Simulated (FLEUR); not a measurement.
Input and output of a self-consistent single point for Ba (Im-3m, 1 atom in the cell) (FLEUR).

Computed with FLEUR with PBEsol, all-electron FLAPW (FLEUR), scalar-relativistic valence.

```xyz
1
Lattice="-2.5080 2.5080 2.5080 2.5080 -2.5080 2.5080 2.5080 2.5080 -2.5080" Properties=species:S:1:pos:R:3 pbc="T T T"
Ba     0.0000     0.0000     0.0000
```

Reference input (self-consistent single point, DFT, PBE, all-electron FLAPW (FLEUR), scalar-relativistic valence): Kmax = 3.8 1/bohr; GmaxXC = 11.4 1/bohr; xcFunctional = pbe; jspins = 1; l_soc = F; mode = gauss; fermiSmearingEnergy = 0.00367493 Htr; mesh (inpgen div1-3) = 8 8 8; inpgen gamma flag = true; Gmax = 11.4 1/bohr; numbands = 0; maxIterBroyd = 15. This run's input differs from it in these lines:

```diff
@@ -13,2 +13,3 @@
 &comp jspins=1 /
+&exco xctyp='PBEs' /
 &kpt div1=8 div2=8 div3=8 gamma=t /
@@ -25,3 +26,3 @@
       <coreElectrons ctail="T" frcor="F" kcrel="0" coretail_lmax="0"/>
-      <xcFunctional name="pbe" relativisticCorrections="F"/>
+      <xcFunctional name="PBEs" relativisticCorrections="F"/>
       <magnetism jspins="1"/>
```

Output, abridged:

```
 Iteration:     1   Distance:       2.51392456 me/bohr^3
 Iteration:     2   Distance:       2.38295769 me/bohr^3
 Iteration:     3   Distance:       0.29222974 me/bohr^3
 Iteration:     4   Distance:       0.02490466 me/bohr^3
 Iteration:     5   Distance:       0.02337433 me/bohr^3
 Iteration:     6   Distance:       0.00323282 me/bohr^3
 Iteration:     7   Distance:       0.00057612 me/bohr^3
 Iteration:     8   Distance:       0.00051693 me/bohr^3
 Iteration:     9   Distance:       0.00001959 me/bohr^3
 Iteration:    10   Distance:       0.00000315 me/bohr^3
 Run finished successfully
 Stop message:
   Structural relaxation: Done

[file out, last iteration]
             iter=     11
[...]
          total density-effective poten   -1.3697487137E+04
          total charge density-energy d   -1.9509390425E+02
 Updated energy parameters for spin:           1
[...]
 fermi energy and band-weighting factors:
    0.314093

[...]
FERMIE:
          first approx. to ef    (T=0)  :   0.191852 htr   (energy of the highest occ. eigenvalue)
          number of occ. states  (T=0)  :        146
          first approx. to seigv (T=0)  :  -3.302325 htr
          sum of weights of occ. states :   5.017578
          sum of semicore charge        :   0.000000 e
          fermi energy=   0.19375 har   work function=  -5.27215 ev
          number of valence electrons=  10.00000
   [... lines left out ...]
          total moment                 =     0.00000
 Direct bandgap for spin            1 :    1.4897063032857316E-002  Htr
   [... lines left out ...]
 ---->    (input%tkb*entropy) TS=              0.0000000000 htr
 ---->    free energy=                     -8136.1801325475 htr
      extrapolation for T->0
 ---->    total electron energy=           -8136.1801325475 htr
 ***** TOTAL FORCES ON ATOMS *****
 TOTAL FORCE FOR ATOM TYPE=  1  X=  0.000   Y=  0.000   Z=  0.000
                       FX_TOT= 0.000000 FY_TOT= 0.000000 FZ_TOT= 0.000000
 Structural relaxation: Done
```

The run converged in 10 iterations. FLEUR gives forces in its relaxation mode, with a further iteration, so its stop message speaks of a relaxation. 

The starting cell has typed, rounded lattice constants, without a prior relaxation at this level. Its lattice was rescaled by a random factor within 2.5 % of one. Values depend on the basis (sphere radii, cutoffs, local orbitals), which need not be converged. The log's line on a gap gives a spacing of levels on this mesh, which the program prints for metals too. With Gaussian smearing FLEUR prints TS = 0, so the printed free energy is the internal energy. The printed work function is only the Fermi energy with its sign reversed, since a bulk cell has no vacuum level.
